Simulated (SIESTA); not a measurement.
A relaxation of cell and atoms of CaZrN₂ (R-3m, 4 atoms in the cell) with SIESTA.

Method of the run: SIESTA 5.4.2 with GGA PBEsol, numerical atomic orbitals DZP, PseudoDojo PBEsol standard norm-conserving potentials (rewritten from UPF to PSML).

```
CELL_PARAMETERS angstrom
      1.66753     0.96275     5.64201
     -1.66753     0.96275     5.64201
      0.00000    -1.92550     5.64201
ATOMIC_POSITIONS crystal
  Ca 0.00000 0.00000 0.00000
  Zr 0.50000 0.50000 0.50000
  N  0.23812 0.23812 0.23812
  N  0.76188 0.76188 0.76188
```

Reference input (self-consistent single point, DFT, GGA PBEsol, numerical atomic orbitals DZP, PseudoDojo PBEsol standard norm-conserving potentials (rewritten from UPF to PSML)): XC.functional = GGA; XC.authors = PBEsol; potentials = PseudoDojo PBEsol standard; PAO.BasisSize = DZP; PAO.EnergyShift = 0.01 Ry; MeshCutoff = 300 Ry; kgrid.MonkhorstPack = 8 8 8; OccupationFunction = FD; ElectronicTemperature = 50 meV; MaxSCFIterations = 150; SCF.Mixer.Method = Pulay; SCF.Mixer.Weight = 0.25. This run's input differs from it in these lines:

```diff
@@ -44,2 +44,7 @@
 Diag.ParallelOverK           true
+MD.TypeOfRun                 CG
+MD.Steps                     40
+MD.MaxForceTol               0.02 eV/Ang
+MD.VariableCell              true
+MD.MaxStressTol              0.05 GPa
 WriteForces                  true
```

Output (repeated stretches shortened):

```
        iscf     Eharris(eV)        E_KS(eV)     FreeEng(eV)     dDmax    Ef(eV) dHmax(eV)
   scf:    1    -2954.772692    -2985.297999    -2985.297999  1.708438 -6.964729  9.821987
   scf:    2    -2997.244991    -2993.732171    -2993.732171  0.222772 -5.993266  2.371680
   scf:    3    -2994.033795    -2993.932849    -2993.932850  0.070826 -5.868889  1.297651
   scf:    4    -2993.989523    -2993.967355    -2993.967356  0.055169 -5.864439  0.409697
   scf:    5    -2993.943051    -2993.963184    -2993.963186  0.034900 -5.880845  0.443856
   [... 3 lines left out ...]
   scf:    9    -2993.973642    -2993.973636    -2993.973636  0.000411 -5.874081  0.002284
   scf:   10    -2993.973636    -2993.973636    -2993.973637  0.000098 -5.874221  0.000950
   scf:   11    -2993.973636    -2993.973636    -2993.973637  0.000029 -5.874192  0.000053
   scf:   12    -2993.973636    -2993.973636    -2993.973637  0.000003 -5.874202  0.000001
SCF Convergence by DM+H criterion
max |DM_out - DM_in|         :     0.0000032307
max |H_out - H_in|      (eV) :     0.0000008008
SCF cycle converged after 12 iterations

Using DM_out to compute the final energy and forces

siesta: E_KS(eV) =            -2993.9736

siesta: E_KS - E_eggbox =     -2993.9736

siesta: Atomic forces (eV/Ang):
     1   -0.000000    0.000000    0.000000
     2    0.000000    0.000000    0.000000
     3    0.000000    0.000001   -0.006342
     4    0.000000   -0.000001    0.006342
   Tot    0.000000    0.000000    0.000000
   Max    0.006342
   Res    0.002589    sqrt( Sum f_i^2 / 3N )
   Max    0.006342    constrained

Stress tensor Voigt[x,y,z,yz,xz,xy] (kbar):       14.74       14.74       22.27       -0.00        0.00        0.00
(Free)E + p*V (eV/cell)    -2994.5587
   [... lines left out ...]
siesta: Pressure (static):        -17.24873877  kBar
siesta: Pressure (total):        -17.24873877  kBar
No target stress found, assuming hydrostatic MD.TargetPressure.
Target stress (kBar)
outcell: Cell volume (Ang**3)        :     53.7586
        iscf     Eharris(eV)        E_KS(eV)     FreeEng(eV)     dDmax    Ef(eV) dHmax(eV)
siesta: Pressure (static):          0.31817951  kBar
siesta: Pressure (total):          0.31817951  kBar
outcell: Cell volume (Ang**3)        :     53.7586
siesta: FreeEng =     -2993.977037
   [... lines left out ...]
siesta:    -0.000216   -0.000000   -0.000000
siesta:    -0.000000   -0.000216   -0.000000
siesta:    -0.000000   -0.000000   -0.000164

siesta: Cell volume =         53.758604 Ang**3

siesta: Pressure (static):
siesta:                Solid            Molecule  Units
siesta:           0.00000216          0.00000168  Ry/Bohr**3
siesta:           0.00019859          0.00015470  eV/Ang**3
siesta:           0.31817951          0.24785982  kBar
```

The run converged. 

Summary of the result:
| Item | Result |
|---|---|
| Free energy E − TS | -2993.9770 eV |
| Top of the valence band (on the code's own zero) | -6.43 eV |
| Gap on the k-point mesh | 0.98 eV |
| Pressure | 0.03 GPa |
| Final cell | a = 5.929 Å, b = 5.929 Å, c = 5.929 Å, α = 32.58°, β = 32.58°, γ = 32.58° |
| Final volume per atom | 13.44 Å³ |
| Relaxation steps | 10 |

The starting cell comes from a database of computed structures (which also holds hypothetical and non-ambient phases and stackings), without a prior relaxation at this level. Its lattice was rescaled by a random factor within 2.5 % of one. Values carry the incompleteness of an atom-centred basis. The basis of the alkali or alkaline-earth atoms may lack their empty d shell, which can raise the gap.

Cost on one core of a shared machine: roughly 5 min.
